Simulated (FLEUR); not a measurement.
# Equation of state of rock-salt PbTe (space group 225): energy against volume (FLEUR, PBE)

```
PbTe
1.0
    0.00000     3.17257     3.17257
    3.17257     0.00000     3.17257
    3.17257     3.17257     0.00000
Te Pb
1 1
Cartesian
  3.17257   3.17257   3.17257
  0.00000   0.00000   0.00000
```

Method: PBE, all-electron FLAPW (FLEUR), scalar-relativistic valence run with FLEUR. Settings: Kmax = 4.33 1/bohr; GmaxXC = 17.3 1/bohr; xcFunctional = pbe; jspins = 1; l_soc = F; mode = hist; fermiSmearingEnergy = 0.00036749 Htr; mesh (inpgen div1-3) = 9 9 9; inpgen gamma flag = false; Gmax = 17.3 1/bohr; numbands = 0; maxIterBroyd = 25; imix = Anderson; alpha = 0.05; precondParam = 0; minDistance = 1e-05 me/bohr^3. The cell above is the first row's. The rows scale it uniformly. In all rows fractional positions and the k mesh are held. E is the free energy at the stated smearing, counted from the lowest row.

```
V (Å^3/atom)  E (meV/atom)
------------  ------------
31.932                   ?
32.627               32.40
33.321               17.88
34.015                7.96
34.709                2.13
35.403                0.00
36.098                1.18
36.792                5.33
37.486               12.15
```

The 8 complete rows are fitted with the third-order Birch-Murnaghan form, a cubic in V^(-2/3), E against V. With u = V^(-2/3) - 0.0935, the rows have u = 0.0044374, 0.0030728, 0.0017547, 0.0004807, -0.0007516, -0.0019459, -0.0031008, -0.0042201. Least squares gives E = 0.894 + 2035.4·u + 1127482·u² + 3115426·u³. Residuals (row less fit): 0.001, -0.005, 0.006, -0.003, 0.000, 0.000, 0.000, 0.000; standard error 0.004 (degrees of freedom: 4). Its minimum lies at u = -0.0009060, so V0 = (0.0925940)^(-3/2) = 35.49. There d²E/du² = 2238000 and d³E/du³ = 1.869e7, so B0 = (4/9) × 35.49^(-7/3) × 2238000 × 0.160218 = 38.5 GPa (the last factor turns the table's units into GPa), and B0' = 4 + (2/3) × 0.0925940 × (1.869e7)/2238000 = 4.5.

Task: What does the fit predict for E at V = 31.932, and how far is the calculated value from it?

Result: u = 0.0058534, so E = 0.894 + 2035.4 × 0.0058534 + 1127482 × 0.0058534² + 3115426 × 0.0058534³ = 52.063 meV/atom. The calculation gives 52.03 meV/atom, 0.033 meV/atom below the prediction (0.1 % of the range of E in the table). The row lies outside the fitted rows, so this is an extrapolation. From the scatter of the fitted rows alone, a prediction at this place has a standard error of 0.013 meV/atom, so the miss is 2.6 times that.

Carrying the step between the two nearest rows on in a straight line would have given 46.94, off by 5.09; series whose last step already gives the withheld value aren't shown. The scan was laid around a cell of about the measured size, scaled by a guess for this functional. The runs keep the symmetry of the cell, so they don't test it for distortions. Values depend on the basis (sphere radii, cutoffs, local orbitals), which need not be converged. Spin-orbit coupling is off. Cutoffs and mesh are single choices, not tested for convergence of this quantity. Series with a scatter that would blur these digits, or in which a gap closes, are not shown. Nor are scans whose minimum lies at an end fitted in this form.
